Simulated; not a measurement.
The starting structures come from a database of crystals and need not be the phases stable at ambient conditions.

 Where the default PAW files enter, the runs use the earlier of the program's two default sets.

The decay constant κ of evanescent states in the gap governs leakage through a thin film.

Consider the following.

```xyz
8
Lattice="4.2764 0.0000 0.0000 0.0000 9.2216 0.0000 0.0000 0.0000 4.2764" Properties=species:S:1:pos:R:3 pbc="T T T"
Sr     2.1382     1.3599     0.0000
Sr     0.0000     7.8616     2.1382
Cu     2.1382     4.6108     2.1382
Cu     0.0000     4.6108     0.0000
Te     2.1382     6.2129     0.0000
Te     0.0000     3.0086     2.1382
F      2.1382     0.0000     2.1382
F      0.0000     0.0000     0.0000
```

Space group of this cell: P4/nmm. The cell is taken as given; by r2SCAN its mean pressure is -1.3 GPa.

Transport runs along the normal of the first two printed cell vectors, the (100) plane of the conventional cell.

The gap is the functional's own. No spin-orbit coupling. Mid-gap values are interpolated on the energy grid.

Give the band gap and the smallest decay constant κ at mid-gap that r2SCAN yields.

Gap 1.82 eV on a 8×4×8 mesh; κ = 0.153 1/Å, at the zone centre.
